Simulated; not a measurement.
AgBr: response to strain

The reference is AgBr in the rock salt structure (space group Fm-3m, No. 225; a = 5.785 Å). Axes: x, y, z lie along the cube axes.

Strains are applied to the cell and any free atomic positions relax; under biaxial strain the out-of-plane vector relaxes too.

All numbers come from r2SCAN/PAW, spin-orbit coupling left out.

Candidates:
(a) isotropic strain −0.36 %
(b) tensor shear ε_xy = −0.71 %
(c) biaxial strain −1.88 %, plane normal [110], relaxed out of plane
(d) isotropic strain +1.50 %
(e) uniaxial strain ε_yy = +1.39 %

For the base:

| Item | Result |
|---|---|
| Smallest direct gap | 3.20 eV |

**Question.** Order them by smallest direct gap, lowest first.

**Answer.** (d) isotropic strain +1.50 % (3.05 eV), (c) biaxial strain −1.88 %, plane normal [110], relaxed out of plane (3.11 eV), (e) uniaxial strain ε_yy = +1.39 % (3.13 eV), (b) tensor shear ε_xy = −0.71 % (3.17 eV), (a) isotropic strain −0.36 % (3.24 eV)

Gaps are Kohn–Sham eigenvalue differences; semilocal functionals usually give less than the measured gap. No phonon test of stability was made.
